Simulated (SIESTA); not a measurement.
# Worked example: self-consistent single point of SiRu (Pm-3m, 2 atoms in the cell) in SIESTA

Level of theory: LDA PW92, numerical atomic orbitals TZP, PseudoDojo LDA standard norm-conserving potentials (rewritten from UPF to PSML) in SIESTA.

The input file:

```
# files in the folder: Si.psml Ru.psml (PseudoDojo LDA standard)
SystemName  SiRu
SystemLabel siru

NumberOfAtoms                2
NumberOfSpecies              2
%block ChemicalSpeciesLabel
  1 14 Si
  2 44 Ru
%endblock ChemicalSpeciesLabel
LatticeConstant              1.0 Ang
%block LatticeVectors
     2.916120000    0.000000000    0.000000000
     0.000000000    2.916120000    0.000000000
     0.000000000    0.000000000    2.916120000
%endblock LatticeVectors
AtomicCoordinatesFormat      Ang
%block AtomicCoordinatesAndAtomicSpecies
     1.458060000    1.458060000    1.458060000  1
     0.000000000    0.000000000    0.000000000  2
%endblock AtomicCoordinatesAndAtomicSpecies

XC.functional                LDA
XC.authors                   PW92
PAO.BasisSize                TZP
PAO.EnergyShift              0.01 Ry
MeshCutoff                   400 Ry
%block kgrid.MonkhorstPack
    8   0   0  0.0
    0   8   0  0.0
    0   0   8  0.0
%endblock kgrid.MonkhorstPack
OccupationFunction           FD
ElectronicTemperature        100.0 meV

MaxSCFIterations             150
SCF.Mixer.Method             Pulay
SCF.Mixer.Weight             0.2
SCF.Mixer.History            6
SCF.DM.Tolerance             1.0E-05
Diag.ParallelOverK           true
WriteForces                  true
Charge.Mulliken              end
```

Output, abridged:

```
reinit: Reading from file input.fdf

reinit: System Name: SiRu
reinit: System Label: siru

coor:   Atomic-coordinates input format  =     Cartesian coordinates
coor:                                          (in Angstroms)

siesta: Atomic coordinates (Bohr) and species
siesta:      2.75533   2.75533   2.75533  1        1
siesta:      0.00000   0.00000   0.00000  2        2

siesta: System type = bulk

initatomlists: Number of atoms, orbitals, and projectors:      2    42    36

siesta: ******************** Simulation parameters ****************************
redata: Spin configuration                          = none
redata: Time-Reversal Symmetry                      = T
redata: Number of Atomic Species                    =        2
redata: Mesh Cutoff                                 =   400.0000 Ry
redata: Net charge of the system                    =     0.0000 |e|
redata: Min. number of SCF Iter                     =        0
redata: Max. number of SCF Iter                     =      150
redata: SCF convergence failure will abort job
redata: SCF mix quantity                            = Hamiltonian
redata: Mix DM or H after convergence               =   F
redata: Recompute H after scf cycle                 =   F
redata: Mix DM in first SCF step                    =   T
redata: No kicks to SCF
redata: DM Mixing Weight for Kicks                  =     0.5000
redata: Require Harris convergence for SCF          =   F
redata: Harris energy tolerance for SCF             =     0.000100 eV
redata: Require DM convergence for SCF              =   T
redata: DM tolerance for SCF                        =     0.000010
redata: Require EDM convergence for SCF             =   F
redata: EDM tolerance for SCF                       =     0.001000 eV
redata: Require H convergence for SCF               =   T
redata: Hamiltonian tolerance for SCF               =     0.001000 eV
   [... lines left out ...]
diag: Parallel distribution                         =     1 x     1
diag: Used triangular part                          = Lower
diag: Absolute tolerance                            =  0.100E-15
diag: Orthogonalization factor                      =  0.100E-05
diag: Memory factor                                 =  1.0000

superc: Internal auxiliary supercell:     7 x     7 x     7  =     343
superc: Number of atoms, orbitals, and projectors:    686  14406  12348

                        Single-point calculation

superc: Internal auxiliary supercell:     7 x     7 x     7  =     343
superc: Number of atoms, orbitals, and projectors:    686  14406  12348

outcell: Unit cell vectors (Ang):
        2.916120    0.000000    0.000000
        0.000000    2.916120    0.000000
        0.000000    0.000000    2.916120

outcell: Cell vector modules (Ang)   :    2.916120    2.916120    2.916120
outcell: Cell angles (23,13,12) (deg):     90.0000     90.0000     90.0000
outcell: Cell volume (Ang**3)        :     24.7980
new_DM -- step:     1
Initializing Density Matrix...

Attempting to read DM from file... Failed...
DM filled with atomic data:

InitMesh: MESH = 36 x 36 x 36 = 46656
InitMesh: Mesh cutoff (required, used) =   400.000   421.208 Ry

stepf: Fermi-Dirac step function
        iscf     Eharris(eV)        E_KS(eV)     FreeEng(eV)     dDmax    Ef(eV) dHmax(eV)
   scf:    1    -2828.195228    -2859.568071    -2859.591228  1.251308 -2.495922 15.723805
   scf:    2    -2872.217727    -2868.143703    -2868.150336  0.285461 -3.479430  3.360736
   scf:    3    -2868.581693    -2868.465375    -2868.471961  0.068716 -3.659171  0.503793
   scf:    4    -2868.501007    -2868.487137    -2868.494791  0.067563 -3.773080  0.200870
   scf:    5    -2868.491034    -2868.489332    -2868.497105  0.004514 -3.775364  0.105438
   scf:    6    -2868.490131    -2868.489865    -2868.497866  0.004705 -3.782447  0.037949
   scf:    7    -2868.489911    -2868.489919    -2868.497930  0.000890 -3.780681  0.005733
   scf:    8    -2868.489919    -2868.489920    -2868.497931  0.000111 -3.781141  0.001017
   scf:    9    -2868.489920    -2868.489920    -2868.497931  0.000005 -3.781121  0.000701
SCF Convergence by DM+H criterion
max |DM_out - DM_in|         :     0.0000052358
max |H_out - H_in|      (eV) :     0.0007011207
SCF cycle converged after 9 iterations

Using DM_out to compute the final energy and forces

siesta: E_KS(eV) =            -2868.4899

siesta: E_KS - E_eggbox =     -2868.4899

siesta: Atomic forces (eV/Ang):
     1   -0.000000   -0.000000    0.000000
     2   -0.000000   -0.000000   -0.000000
   Tot   -0.000000   -0.000000    0.000000
   Max    0.000000
   Res    0.000000    sqrt( Sum f_i^2 / 3N )
   Max    0.000000    constrained

Stress tensor Voigt[x,y,z,yz,xz,xy] (kbar):       78.61       78.61       78.61       -0.00        0.00        0.00
(Free)E + p*V (eV/cell)    -2869.7146
Target enthalpy (eV/cell)    -2868.4979

siesta: Program's energy decomposition (eV):
siesta: Ebs     =      -538.135225
siesta: Eions   =      4414.289421
siesta: Ena     =       854.689619
siesta: Ekin    =       937.184772
siesta: Enl     =       219.805766
siesta: Eso     =         0.000000
siesta: Edftu   =         0.000000
siesta: DEna    =        41.920957
siesta: DUscf   =         1.249828
siesta: DUext   =         0.000000
siesta: Ex      =      -463.160944
siesta: Ec      =       -45.890497
siesta: Exc     =      -509.051441
siesta: Eharris =     -2868.489920
siesta: Etot    =     -2868.489920
siesta: FreeEng =     -2868.497931

siesta: Stress tensor (static) (eV/Ang**3):
siesta:     0.049065   -0.000000    0.000000
siesta:     0.000000    0.049065    0.000000
siesta:     0.000000   -0.000000    0.049065

siesta: Cell volume =         24.797973 Ang**3

siesta: Pressure (static):
siesta:                Solid            Molecule  Units
siesta:          -0.00053438         -0.00053438  Ry/Bohr**3
siesta:          -0.04906488         -0.04906488  eV/Ang**3
siesta:         -78.61061130        -78.61061130  kBar

mulliken: Atomic and Orbital Populations:

Species: Si
Atom  Qatom  Qorb
               3s      3s      3s      3py     3pz     3px     3py     3pz
               3px     3py     3pz     3px     3Pdxy   3Pdyz   3Pdz2   3Pdxz
               3Pdx2-y2
   1  4.275   0.815  -0.162   0.578   0.119   0.119   0.119  -0.191  -0.191
             -0.191   0.814   0.814   0.814   0.169   0.169   0.155   0.169

              0.155

Species: Ru
Atom  Qatom  Qorb
               4s      5s      5s      5s      4py     4pz     4px     5py
               5pz     5px     4dxy    4dyz    4dz2    4dxz    4dx2-y2 4dxy
               4dyz    4dz2    4dxz    4dx2-y2 4dxy    4dyz    4dz2    4dxz
               4dx2-y2
   2 15.725   1.851   0.014   0.377  -0.079   1.955   1.955   1.955   0.277
              0.277   0.277   1.274   1.274   1.140   1.274   1.140  -0.092

             -0.092  -0.065  -0.092  -0.065   0.295   0.295   0.142   0.295

              0.142

mulliken: Qtot =       20.000

Mulliken Atomic Populations:
Atom #   charge [q] valence [e]  Species
     1    -0.274685    4.274685  Si
     2     0.274685   15.725315  Ru
 Total     0.000000
```

The run converged in 9 iterations.

The starting cell comes from a database of computed structures (which also holds hypothetical and non-ambient phases and stackings), without a prior relaxation at this level. Spin polarisation is off. Values carry the incompleteness of an atom-centred basis. With a pressure of about -8 GPa the cell is away from its equilibrium volume at this level.

Cost on one core of a shared machine: roughly 50 s.
